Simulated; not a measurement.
Starting geometry of a relaxation of a model of amorphous C110H4 on bcc W (110), as a machine-learned potential (CHGNet) left it. It is a model cell: composition and starting density were chosen by hand.

```
CELL_PARAMETERS angstrom
      9.55287     0.00000     0.00000
      0.00000     9.00653     0.00000
      0.00000     0.00000    19.72476
ATOMIC_POSITIONS crystal
  W  0.00133 0.99062 0.01854
  W  0.15988 0.23406 0.98320
  W  0.99129 0.48216 0.02045
  W  0.15283 0.73412 0.01980
  W  0.33128 0.96623 0.00645
  W  0.46124 0.21878 0.02781
  W  0.32450 0.48474 0.01961
  W  0.50245 0.72437 0.00854
  W  0.67084 0.99397 0.01124
  W  0.85399 0.24049 0.99799
  W  0.65902 0.46722 0.02327
  W  0.83033 0.74129 0.02291
  W  0.16423 0.98696 0.12642
  W  0.99633 0.24066 0.12101
  W  0.15336 0.49794 0.13689
  W  0.99587 0.74226 0.13448
  W  0.49661 0.98855 0.12652
  W  0.30546 0.24195 0.13039
  W  0.48911 0.48602 0.13142
  W  0.33215 0.74159 0.12615
  W  0.83209 0.99510 0.12866
  W  0.67190 0.23546 0.12541
  W  0.82735 0.48595 0.13257
  W  0.65396 0.74053 0.12713
  W  0.99288 0.99192 0.24583
  W  0.14243 0.24191 0.23953
  W  0.98992 0.49417 0.24945
  W  0.16638 0.74534 0.24613
  W  0.31907 0.99382 0.23660
  W  0.49133 0.24291 0.23579
  W  0.32478 0.49873 0.24389
  W  0.49058 0.74348 0.23856
  W  0.67098 0.99659 0.23912
  W  0.82882 0.24406 0.24639
  W  0.65310 0.48847 0.24157
  W  0.82001 0.74049 0.23768
  W  0.16265 0.99194 0.36122
  W  0.99431 0.26718 0.35829
  W  0.17748 0.51536 0.36842
  W  0.97346 0.73004 0.34930
  W  0.48907 0.99571 0.33894
  W  0.31233 0.26254 0.34330
  W  0.48744 0.49924 0.36113
  W  0.35454 0.75366 0.36382
  W  0.83599 0.99156 0.36511
  W  0.64970 0.22948 0.35899
  W  0.78864 0.48742 0.36097
  W  0.65590 0.74813 0.35142
  C  0.07338 0.87640 0.74895
  C  0.93047 0.16778 0.44658
  C  0.45969 0.66465 0.88671
  C  0.66241 0.15114 0.91974
  C  0.50687 0.42592 0.54390
  C  0.16629 0.00806 0.93384
  C  0.22526 0.24041 0.63093
  C  0.82237 0.47371 0.75937
  C  0.49998 0.71299 0.45131
  C  0.47948 0.22484 0.80205
  C  0.07924 0.03854 0.74373
  C  0.44725 0.36715 0.83688
  C  0.24551 0.64795 0.61153
  C  0.15186 0.90512 0.61578
  C  0.15520 0.49266 0.52356
  C  0.82071 0.32002 0.77483
  C  0.02714 0.98494 0.62286
  C  0.62500 0.41570 0.43450
  C  0.69278 0.72306 0.89342
  C  0.11066 0.30882 0.74154
  C  0.03118 0.57911 0.52109
  C  0.11044 0.24405 0.67302
  C  0.65138 0.06646 0.65392
  C  0.44759 0.64655 0.81584
  C  0.77902 0.69721 0.54432
  C  0.12465 0.59414 0.89334
  C  0.60220 0.96614 0.47360
  C  0.11873 0.33176 0.88417
  C  0.81638 0.77616 0.41989
  C  0.79176 0.98116 0.66552
  C  0.81287 0.87059 0.72753
  C  0.00152 0.03307 0.43855
  C  0.81340 0.66479 0.47212
  C  0.08876 0.60289 0.74018
  C  0.10297 0.17644 0.78210
  C  0.11503 0.45816 0.77236
  C  0.49250 0.70429 0.52284
  C  0.49403 0.41422 0.47221
  C  0.19114 0.84915 0.45962
  C  0.94858 0.80480 0.72802
  C  0.86641 0.91336 0.93873
  C  0.72693 0.62272 0.94847
  C  0.54258 0.05845 0.89605
  C  0.41775 0.39760 0.90537
  C  0.15265 0.75059 0.40617
  C  0.81364 0.44526 0.87408
  C  0.09252 0.75594 0.90323
  C  0.22140 0.42944 0.46454
  C  0.29854 0.36955 0.60703
  C  0.12055 0.98327 0.47473
  C  0.64609 0.18075 0.70524
  C  0.93174 0.56403 0.46876
  C  0.45983 0.16385 0.40828
  C  0.02640 0.10134 0.67792
  C  0.13980 0.75106 0.59893
  C  0.17669 0.74318 0.74716
  C  0.16044 0.54364 0.95796
  C  0.72843 0.81793 0.77752
  C  0.89678 0.92000 0.61077
  C  0.39617 0.84597 0.62104
  C  0.43129 0.32775 0.58381
  C  0.75365 0.70058 0.82817
  C  0.46686 0.49197 0.79264
  C  0.57397 0.07721 0.59598
  C  0.83861 0.55534 0.69801
  C  0.78897 0.20644 0.72599
  C  0.95869 0.65012 0.71486
  C  0.33650 0.08451 0.40960
  C  0.81652 0.49185 0.94319
  C  0.87403 0.10882 0.69297
  C  0.80516 0.16318 0.88654
  C  0.55277 0.78803 0.90297
  C  0.35038 0.29371 0.94717
  C  0.64527 0.25058 0.97670
  C  0.74869 0.34125 0.44696
  C  0.69914 0.06968 0.44439
  C  0.29220 0.95918 0.62510
  C  0.23030 0.50530 0.58671
  C  0.51711 0.92433 0.93641
  C  0.78770 0.19346 0.46656
  C  0.53338 0.43214 0.73495
  C  0.69763 0.61311 0.58594
  C  0.47971 0.84111 0.56100
  C  0.54019 0.26750 0.74004
  C  0.36535 0.69860 0.65551
  C  0.01787 0.70361 0.56588
  C  0.32093 0.11337 0.61810
  C  0.53842 0.58391 0.56908
  C  0.48116 0.06797 0.82997
  C  0.41931 0.94429 0.79300
  C  0.11847 0.46474 0.84635
  C  0.09777 0.19542 0.85168
  C  0.44502 0.54554 0.93379
  C  0.53237 0.86080 0.42748
  C  0.20249 0.85456 0.92641
  C  0.44918 0.16874 0.59713
  C  0.05524 0.07146 0.89359
  C  0.96554 0.79342 0.94212
  C  0.89248 0.78493 0.57363
  C  0.55731 0.96461 0.54133
  C  0.35442 0.41378 0.43875
  C  0.72295 0.56316 0.65485
  C  0.31649 0.74023 0.73035
  C  0.97798 0.48708 0.40749
  C  0.48631 0.59965 0.64109
  C  0.58012 0.52716 0.68092
  C  0.82522 0.30000 0.84627
  C  0.80596 0.55276 0.82092
  C  0.42142 0.78419 0.77922
  C  0.90597 0.04534 0.90063
  H  0.28247 0.82294 0.49035
  H  0.17376 0.06324 0.50737
  H  0.63344 0.87878 0.78989
  H  0.36160 0.99432 0.75060
```

Method: PBE, scalar-relativistic without spin-orbit coupling (plane waves to 420 eV, PAW). Sampling: a 2×2×1 Γ-centred mesh; Fermi-Dirac width 0.1 eV; no spin polarisation. The cell may change along c alone.

Cut-offs for bonds: W-W 3.68 Å, W-C 2.62 Å, W-H 2.12 Å, C-C 1.76 Å, C-H 1.28 Å, H-H 0.90 Å.

Question: What does the relaxation do?

Answer: The energy falls by 59 meV/atom in 24 steps, and the largest force component goes from 2.40 to 0.021 eV/Å. Self-consistency was reached. The volume changes by +3.3 %, to 1753.9 Å³ (the energy change holds a step of up to some meV/atom where a fresh plane-wave basis is taken at the new cell). Stress components of up to 4.7 GPa stay. Mean coordination at one set of cut-offs (metal atoms count anions alone where O, N, F or Cl are present; crystal and film together): W 13.62 to 13.42, C 3.49 to 3.42, H 1.00 to 1.00.

Question: Which 12 atoms move most, and how (Å, apart from the cell's own change and a common shift)?

Answer: 
```json
[
 {"atom": "W44", "dx": "-0.36", "dy": "-0.19", "dz": "-0.44"},
 {"atom": "C118", "dx": "0.27", "dy": "-0.18", "dz": "0.37"},
 {"atom": "C152", "dx": "-0.11", "dy": "0.38", "dz": "0.03"},
 {"atom": "W10", "dx": "-0.05", "dy": "-0.11", "dz": "0.36"},
 {"atom": "C59", "dx": "-0.36", "dy": "-0.05", "dz": "0.00"},
 {"atom": "C141", "dx": "-0.28", "dy": "0.07", "dz": "-0.21"},
 {"atom": "W39", "dx": "-0.20", "dy": "-0.20", "dz": "-0.20"},
 {"atom": "C66", "dx": "-0.26", "dy": "-0.22", "dz": "-0.07"},
 {"atom": "C90", "dx": "-0.30", "dy": "0.16", "dz": "-0.06"},
 {"atom": "C57", "dx": "0.24", "dy": "0.16", "dz": "0.16"},
 {"atom": "C81", "dx": "0.07", "dy": "0.29", "dz": "0.11"},
 {"atom": "W47", "dx": "0.14", "dy": "-0.10", "dz": "-0.27"}
]
```
